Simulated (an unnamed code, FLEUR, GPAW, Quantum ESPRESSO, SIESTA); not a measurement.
**YCuSi2Ni (I-4m2, 5 atoms in the cell) computed with different codes at matched settings**

Self-consistent single point.

```xyz
5
Lattice="-2.0309 2.0309 5.0037 2.0309 -2.0309 5.0037 2.0309 2.0309 -5.0037" Properties=species:S:1:pos:R:3 pbc="T T T"
Y      0.0000     0.0000     0.0000
Si     0.0000     0.0000     6.2254
Si     0.0000     0.0000     3.7820
Cu     2.0309     0.0000     2.5018
Ni     0.0000     2.0309     2.5018
```

All programs got the same cell, k-point mesh and kind of occupations (in the unnamed code's words: kpoints.mp_grid.grid = 9 9 9; scf.occupations.method = gaussian; scf.occupations.width = 0.272 eV); potentials, basis and cutoffs are each program's usual ones.

| code | model | pressure (GPa) | largest force (eV/Å) | k-points | cutoff |
|---|---|---|---|---|---|
| SIESTA | LDA PW92, numerical atomic orbitals DZP, PseudoDojo LDA standard norm-conserving potentials (rewritten from UPF to PSML) | -15.95 | 0.480 | 365 | grid 400 Ry |
| GPAW | LDA (Perdew-Wang 92), GPAW PAW datasets LDA (gpaw-data 1.0.1) | -14.60 | 0.388 | 75 | 850 eV |
| Quantum ESPRESSO | LDA (PZ), GBRV 1.5 ultrasoft (LDA) pseudopotentials | -14.94 | 0.403 | 75 | 50 Ry |
| unnamed code | LDA (PW92), PAW files made with PBE | -14.84 | 0.422 | 75 | 420 eV |
| FLEUR | LDA (Perdew-Zunger), all-electron FLAPW (FLEUR), scalar-relativistic valence | – | 0.413 | 75 | Kmax 3.9 1/bohr |

A dash marks a value that a program does not give, or that is left out as unsure.

The spread over the programs that give each value: pressure within 1.35 GPa; largest force within 0.092 eV/Å.

The starting cell comes from a database of computed structures (which also holds hypothetical and non-ambient phases and stackings), without a prior relaxation at this level. Its lattice was rescaled by a random factor within 2.5 % of one. On the unnamed code's run: Spin polarisation is off. In the base run, with a pressure of about -15 GPa the cell is away from its equilibrium volume at this level.

Why do the programs differ, and what cannot be compared?

Differences of this kind can come from the potentials, where these differ, and from what each basis and cutoff leave unconverged. The valence holds different numbers of electrons (SIESTA 56, GPAW 46, Quantum ESPRESSO 56, the unnamed code 56, FLEUR 46). The zero of total energies and Fermi levels follows the potentials and each program's conventions, so they are not compared here. SIESTA uses small atom-centred bases, whose incompleteness enters pressures, forces and empty levels differently from a plane-wave cutoff. FLEUR treats all electrons, but the usual bases taken here (sphere radii, linearisation, local orbitals, empty states) were not tested for convergence, so the values are no reference for the others. The unnamed code's pressure is given at a fixed set of plane waves, as the other plane-wave codes print theirs. The same LDA comes in different parametrisations, which differ slightly. The programs reduce the same mesh by symmetry to different extents, which changes the work and not the result. In the pressure, SIESTA (by 1.11) lies more than 1 GPa from the median of the plane-wave programs.

Left out of this page: ABINIT (stopped by limits of time or memory).

Keys are those of the unnamed code.
